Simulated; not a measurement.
Response to strain in GaAs

Base system: GaAs in the zinc blende structure (space group F-43m, No. 216; a = 5.667 Å). Axes: x, y, z lie along the cube axes.

Strains are applied to the cell, with the other cell strains held at zero, and any free atomic positions relax.

Calculations: Kohn–Sham DFT with the r2SCAN functional, run with PAW and 500 eV plane waves, spin-orbit coupling left out.

Notes on the quantities. energy relative to the base: free energy F.

```csv
uniaxial strain ε_zz (%),energy relative to the base (meV/atom)
0,0.0
0.5,0.2
1,0.8
1.5,1.8
2,?
2.5,5.1
3,7.3
```

Fit ΔE = Aε² + Bε³ (ε in %) to the rows shown and predict the withheld row.

Least squares on the printed values gives A = 0.806 and B = 0.0022 meV/atom (largest residual 0.0 meV/atom); this predicts 3.2 meV/atom, and the run gives 3.3 meV/atom, in agreement. The cubic term is too small to resolve from energies rounded to 0.1 meV/atom, so the sign of B here doesn't show whether the crystal stiffens or softens under tension.

No phonon test of stability was made.
